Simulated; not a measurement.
S interstitial in zinc-blende ZnS

Computed with PBE, PAW (plane waves to 420 eV). Cell: 64 sites, 2×2×2 repeats of a cell of 8 atoms; final energies on a 2×2×2 shifted mesh. Site at the start: void with 4S nearest. Finite-size correction: monopole term and site-potential alignment. Dielectric constants: PBE linear response of the host. Host gap at this level: 2.01 eV. These values are not converged in cell size to better than tenths of an eV. The semilocal functional narrows the gap, so deep levels can fall outside it. Spin–orbit coupling is left out. Each state is the lowest found from its start.

Formation energies E_f are given with the Fermi level at the valence-band maximum. Chemical conditions: S-rich (Δμ(S) = 0.00 eV; only phases computed here count, gases as isolated molecules at 0 K); Zn-rich (Δμ(S) = -1.65 eV; only phases computed here count, gases as isolated molecules at 0 K). Reference phases: S: S8 molecule in a box.

The name describes the start; the neighbours show where the atoms ended.

Charges with a result: +1, 0, −1, −2. Others weren't obtained, and one of them could lie lower, also by skipping a charge.

```
charge         moment (μB)  largest move off a lattice site (Å)  neighbours of the last S atom of the defect at the end (Å)  image correction with alignment (eV)  E_f, S-rich (eV)  E_f, Zn-rich (eV)
------  ------------------  -----------------------------------  ----------------------------------------------------------  ------------------------------------  ----------------  -----------------
+1                     1.0                                 0.91           S 2.00, Zn 2.40, Zn 2.40, S 3.07, S 3.07, Zn 3.18                                  0.32              2.17               3.82
0       not spin-polarised                                 1.07           S 2.06, Zn 2.28, Zn 2.34, Zn 3.04, S 3.07, S 3.24                                  0.00              2.38               4.03
−1                     1.0                                 0.76                  Zn 2.23, Zn 2.38, Zn 2.55, S 2.55, Zn 2.56                                  0.03              5.40               7.05
−2      not spin-polarised                                 0.31                          Zn 2.28, Zn 2.28, Zn 2.28, Zn 2.28                                  0.48              7.25               8.90
```

Transition levels above the valence-band maximum: ε(+1/0) = 0.21 eV; ε(0/−1) = 3.02 eV; ε(−1/−2) = 1.85 eV. On the lower envelope of the bound states, inside the gap: (+1/0) at 0.21 eV; the others aren't thermodynamic.

Flagged in the runs: a strain field that reaches the edge of the cell.
